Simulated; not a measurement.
## BeSe, pressure series

The parent structure is BeSe in the zinc blende structure (space group F-43m, No. 216; a = 5.178 Å).

Cell and atoms are relaxed at each pressure.

Level of theory: PBE, PAW, 420 eV (spin-orbit coupling left out).

```tsv
case	electron mass	band gap	lattice parameter a	width of the top valence band
base	0.90 mₑ along k, 0.27 mₑ across (at X)	2.67 eV	5.178 Å	3.20 eV
pressure −2 GPa	…	2.73 eV	…	3.07 eV
pressure −1 GPa	0.90 mₑ along k, 0.27 mₑ across (at X)	2.70 eV	5.201 Å	3.14 eV
pressure 0.9 GPa	0.89 mₑ along k, 0.27 mₑ across (at X)	2.65 eV	5.158 Å	3.25 eV
pressure 2.1 GPa	0.88 mₑ along k, 0.27 mₑ across (at X)	2.62 eV	5.132 Å	3.32 eV
pressure 4.5 GPa	0.87 mₑ along k, 0.26 mₑ across (at X)	2.56 eV	5.085 Å	3.46 eV
pressure 9 GPa	not resolved along k, 0.25 mₑ across (at X)	2.45 eV	5.010 Å	3.69 eV
pressure 15 GPa	0.82 mₑ along k, 0.25 mₑ across (at X)	2.32 eV	4.926 Å	…
pressure 22.5 GPa	0.80 mₑ along k, 0.24 mₑ across (at X)	2.17 eV	4.840 Å	4.27 eV
pressure 30 GPa	0.79 mₑ along k, 0.23 mₑ across (at X)	2.03 eV	4.768 Å	4.55 eV
```

Fill in the withheld entries from the trend.


- pressure −2 GPa, electron mass: 0.91 mₑ along k, 0.28 mₑ across (at X)
- pressure −2 GPa, lattice parameter a: 5.226 Å
- pressure 15 GPa, width of the top valence band: 3.96 eV

Load acts through the strain it causes; cell and atoms are relaxed under it. Masses are band curvatures over ±0.01 Å⁻¹ around the edge. Along k means along the line from Γ to the band edge. Stability against distortions was not tested. Competing high-pressure phases were not computed.
